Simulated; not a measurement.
```
CELL_PARAMETERS angstrom
      3.99365     0.00000     0.00000
     -1.99682     3.45860     0.00000
      0.00000     0.00000    78.88187
ATOMIC_POSITIONS crystal
  Be 0.00000 0.00000 0.00013
  Te 0.00000 0.00000 0.03133
  Be 0.66667 0.33333 0.04181
  Te 0.66667 0.33333 0.07283
  Be 0.33333 0.66667 0.08330
  Te 0.33333 0.66667 0.11453
  Be 0.66667 0.33333 0.12506
  Te 0.66667 0.33333 0.15626
  Be 0.33333 0.66667 0.16674
  Te 0.33333 0.66667 0.19777
  Be 0.00000 0.00000 0.20823
  Te 0.00000 0.00000 0.23947
  Be 0.33333 0.66667 0.25000
  Te 0.33333 0.66667 0.28120
  Be 0.00000 0.00000 0.29173
  Te 0.00000 0.00000 0.32293
  Be 0.33333 0.66667 0.33346
  Te 0.33333 0.66667 0.36466
  Be 0.00000 0.00000 0.37514
  Te 0.00000 0.00000 0.40617
  Be 0.66667 0.33333 0.41663
  Te 0.66667 0.33333 0.44787
  Be 0.00000 0.00000 0.45840
  Te 0.00000 0.00000 0.48960
  Be 0.66667 0.33333 0.50008
  Te 0.66667 0.33333 0.53110
  Be 0.33333 0.66667 0.54157
  Te 0.33333 0.66667 0.57280
  Be 0.66667 0.33333 0.58333
  Te 0.66667 0.33333 0.61453
  Be 0.33333 0.66667 0.62506
  Te 0.33333 0.66667 0.65626
  Be 0.66667 0.33333 0.66679
  Te 0.66667 0.33333 0.69800
  Be 0.33333 0.66667 0.70848
  Te 0.33333 0.66667 0.73950
  Be 0.00000 0.00000 0.74997
  Te 0.00000 0.00000 0.78120
  Be 0.33333 0.66667 0.79173
  Te 0.33333 0.66667 0.82293
  Be 0.00000 0.00000 0.83341
  Te 0.00000 0.00000 0.86443
  Be 0.66667 0.33333 0.87490
  Te 0.66667 0.33333 0.90613
  Be 0.00000 0.00000 0.91667
  Te 0.00000 0.00000 0.94786
  Be 0.66667 0.33333 0.95840
  Te 0.66667 0.33333 0.98960
```

These are PBE (plane waves to 420 eV, PAW) values and carry that method's errors. No spin–orbit coupling; with elements this heavy it can move edges by tenths of an eV. Its k-point mesh 9×9×1, Fermi–Dirac width 0.01 eV.

Which polytype is this, and how does it compare with the cubic form?

BeTe 24R (hchhchhh), stacking ACBCBABABACACBCBCBABACAC, hexagonality 75 %, space group R3m (a stacking that need not occur in nature); +3.6 meV/atom against 3C, layer spacing over a = 0.8230 (ideal 0.8165).
